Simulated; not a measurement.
The reference is KMgF$_{3}$ in the cubic perovskite structure (space group Pm-3m, No. 221; a = 4.054 Å). Axes: x, y, z lie along the cube axes.

Calculations: PBE/PAW, without spin-orbit coupling.

Before the change:

* **Smallest direct gap**: 7.28 eV
* **Volume per atom**: 13.33 Å³
* **Pressure**: 0.01 GPa
* **Band gap**: 6.96 eV

The change: biaxial strain −1.20 %, plane normal [001], relaxed out of plane (Cartesian); in-plane vectors clamped, the third vector and the atoms free.

**Question.** How does this affect the smallest direct gap, volume per atom, pressure and band gap?

**Answer.** The smallest direct gap rises by 0.11 eV, from 7.28 eV to 7.39 eV; the volume per atom decreases by 0.213 Å³ (13.33 Å³ → 13.11 Å³); the pressure (mean of the normal stresses, compression positive) rises by 1.15 GPa, from 0.01 GPa to 1.16 GPa; the band gap goes up by 0.11 eV to 7.07 eV.

Stability against distortions was not tested.
